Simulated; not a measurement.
Input:

Host crystal: monolayer 1H MoS2, with a band gap (PBE, scalar-relativistic without spin-orbit coupling).

End structure of W on monolayer 1H MoS2, one in a 3x3 cell, started at the site 'over Mo at depth 1.6 Å':

```
CELL_PARAMETERS angstrom
      9.55396     0.00000     0.00000
     -4.77698     8.27397     0.00000
      0.00000     0.00000    22.50000
ATOMIC_POSITIONS crystal
  Mo 0.10545 0.22636 0.49891
  Mo 0.10774 0.55616 0.49875
  Mo 0.11048 0.88825 0.50228
  Mo 0.44360 0.22137 0.50228
  Mo 0.44444 0.55556 0.50000
  Mo 0.44355 0.88833 0.49986
  Mo 0.77571 0.22409 0.49876
  Mo 0.77625 0.55559 0.50083
  Mo 0.77635 0.88742 0.50001
  S  0.24716 0.08471 0.58703
  S  0.22314 0.45277 0.57153
  S  0.22148 0.77310 0.56932
  S  0.55875 0.11037 0.56932
  S  0.55447 0.44549 0.57056
  S  0.55429 0.77761 0.56930
  S  0.87913 0.10870 0.57154
  S  0.88754 0.44431 0.56902
  S  0.88639 0.77737 0.57057
  S  0.21894 0.11292 0.43449
  S  0.22220 0.44621 0.43014
  S  0.22049 0.78089 0.43048
  S  0.55099 0.11140 0.43048
  S  0.55318 0.44179 0.43166
  S  0.55499 0.77692 0.43026
  S  0.88563 0.10964 0.43014
  S  0.88554 0.44629 0.42944
  S  0.89007 0.77866 0.43165
  W  0.12175 0.21019 0.62152
```

Set-up: 28 atoms; mesh 2x2x1; 0.01 eV smearing; dipole correction on; 1 atoms held, the rest relaxed; no symmetry held; spin-polarised, ending with about 4.0 μB a cell; orders that need a larger cell were not tried, no spin-orbit, no U, no dispersion correction. At the end it is bonded to Mo + 3 S. In PBE it is, or lies within 0.03 eV of, the lowest of the starts that converged.

A negative adsorption energy means that the adsorbate is more stable on the surface than in its reference.

Q: Estimate the adsorption energy against an atom of bcc W that the program with PBE returns for this input.

A: 615 kJ/mol

Q: What is the computed change of the step from the bottom to the top vacuum level, against the clean slab (PBE)?

A: -0.84 eV
